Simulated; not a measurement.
```yaml
crystal:
  lattice:
    - [17.50000, 0.00000, 0.00000]
    - [0.00000, 17.00000, 0.00000]
    - [0.00000, 0.00000, 4.97809]
  atoms:
    - { symbol: Mg, position: [0.32053, 0.50148, 0.00000] }
    - { symbol: Mg, position: [0.41150, 0.33946, 0.00000] }
    - { symbol: Mg, position: [0.40753, 0.44514, 0.50000] }
    - { symbol: Mg, position: [0.40898, 0.65903, 0.00000] }
    - { symbol: Mg, position: [0.50000, 0.49998, 0.00000] }
    - { symbol: Mg, position: [0.50000, 0.60979, 0.50000] }
    - { symbol: Mg, position: [0.58850, 0.33946, 0.00000] }
    - { symbol: Mg, position: [0.59247, 0.44514, 0.50000] }
    - { symbol: Mg, position: [0.59102, 0.65903, 0.00000] }
    - { symbol: Mg, position: [0.67947, 0.50148, 0.00000] }
```

Method: PBE (plane waves to 420 eV, PAW). Mesh 1×1×12. No spin polarisation. Isolated but for its images some 11 Å away. A model structure. Only distortions within the start's symmetry and period were free.

Say what this body is, and give its properties.

Bare Mg wire along [0001], 10 atoms a period. An idealised model, cut from the bulk lattice.
| Item | Result |
|---|---|
| largest distance between nuclei across the axis | 6.28 Å |
| energy over the bulk Mg | +726 meV/atom |
| PBE gap | none (under 0.01 eV) |
| crossings of the Fermi level between Γ and the zone edge (49 points) | 3, each for both spins (ideal conductance 3 × 2e²/h) |
| work function (PBE) | 3.40 eV |
